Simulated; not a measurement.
Cl on the 1x1 (111) surface of fcc Cu, one in a 1x1 cell, energies for each (5.7 Å²). This is a full monolayer with Cl neighbours only 2.6 Å apart, which repel strongly, so energies and site order don't carry over to sparse Cl. Energies are against ½ Cl2(g), without zero-point or thermal terms; each row is named by its start.

All values below come from PBE (plane waves to 420 eV, PAW).

Slab: 4 Cu atoms (one a layer), 6.2 Å thick at the start under the adsorbate (thin: gaps and levels are the slab's own); k 12x12x1, smearing 0.1 eV, dipole-corrected; 2 atoms held, the rest relaxed; each run with such symmetry as its start has; no spin, no spin-orbit, no U, no dispersion correction.

A negative adsorption energy means that the adsorbate is more stable on the surface than in its reference. Heights count from the host atoms within 0.3 Å of the top one.

| starting site | E_ads (eV) | height (Å) | nearest host atom (Å) | bonded to | Δ work function (eV) | lateral drift (Å) |
|---|---|---|---|---|---|---|
| top Cu | 0.49 | 2.37 | Cu 2.37 | Cu | 0.43 | 0.0 |
| hollow Cu-Cu-Cu over Cu at depth 2.1 Å | 0.64 | 2.41 | Cu 2.83 | 3 Cu | 0.61 | 0.0 |
| hollow Cu-Cu-Cu over Cu at depth 4.1 Å | 0.64 | 2.42 | Cu 2.84 | 3 Cu | 0.63 | 0.0 |
| bridge Cu-Cu (span 2.6 Å) | 0.62 | 2.38 | Cu 2.70 | 2 Cu | 0.56 | 0.0 |
